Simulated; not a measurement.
Start of a relaxation of ZrSe2 (1T monolayer start, 27-atom cell) (held in this type by symmetry, stable or not):

```
CELL_PARAMETERS angstrom
     11.40000     0.00000     0.00000
     -5.70000     9.87269     0.00000
      0.00000     0.00000    20.00000
ATOMIC_POSITIONS crystal
  Zr 0.00000 0.00000 0.50000
  Zr 0.00000 0.33333 0.50000
  Zr 0.00000 0.66667 0.50000
  Zr 0.33333 0.00000 0.50000
  Zr 0.33333 0.33333 0.50000
  Zr 0.33333 0.66667 0.50000
  Zr 0.66667 0.00000 0.50000
  Zr 0.66667 0.33333 0.50000
  Zr 0.66667 0.66667 0.50000
  Se 0.11111 0.22222 0.57250
  Se 0.11111 0.55556 0.57250
  Se 0.11111 0.88889 0.57250
  Se 0.44444 0.22222 0.57250
  Se 0.44444 0.55556 0.57250
  Se 0.44444 0.88889 0.57250
  Se 0.77778 0.22222 0.57250
  Se 0.77778 0.55556 0.57250
  Se 0.77778 0.88889 0.57250
  Se 0.22222 0.11111 0.42750
  Se 0.22222 0.44444 0.42750
  Se 0.22222 0.77778 0.42750
  Se 0.55556 0.11111 0.42750
  Se 0.55556 0.44444 0.42750
  Se 0.55556 0.77778 0.42750
  Se 0.88889 0.11111 0.42750
  Se 0.88889 0.44444 0.42750
  Se 0.88889 0.77778 0.42750
```

Calculation: PBE (plane waves to 420 eV, PAW). No spin–orbit coupling. Its k-point mesh 3×3×1, Fermi–Dirac width 0.01 eV.

Held fixed: cell quantities c, alpha, beta; free forces relaxed under 0.03 eV/Å.

Question: What does it relax into, and how much energy is released?

Answer: The energy falls by 1.582 eV, and the end has space group P-3m1, which the start had and the run cannot lower.

```
CELL_PARAMETERS angstrom
     11.39452     0.00000     0.00000
     -5.69726     9.86794     0.00000
      0.00000     0.00000    20.00000
ATOMIC_POSITIONS crystal
  Zr 0.00000 0.00000 0.50000
  Zr 0.00000 0.33333 0.50000
  Zr 0.00000 0.66667 0.50000
  Zr 0.33333 0.00000 0.50000
  Zr 0.33333 0.33333 0.50000
  Zr 0.33333 0.66667 0.50000
  Zr 0.66667 0.00000 0.50000
  Zr 0.66667 0.33333 0.50000
  Zr 0.66667 0.66667 0.50000
  Se 0.11111 0.22222 0.57913
  Se 0.11111 0.55556 0.57913
  Se 0.11111 0.88889 0.57913
  Se 0.44444 0.22222 0.57913
  Se 0.44444 0.55556 0.57913
  Se 0.44444 0.88889 0.57913
  Se 0.77778 0.22222 0.57913
  Se 0.77778 0.55556 0.57913
  Se 0.77778 0.88889 0.57913
  Se 0.22222 0.11111 0.42087
  Se 0.22222 0.44444 0.42087
  Se 0.22222 0.77778 0.42087
  Se 0.55556 0.11111 0.42087
  Se 0.55556 0.44444 0.42087
  Se 0.55556 0.77778 0.42087
  Se 0.88889 0.11111 0.42087
  Se 0.88889 0.44444 0.42087
  Se 0.88889 0.77778 0.42087
```
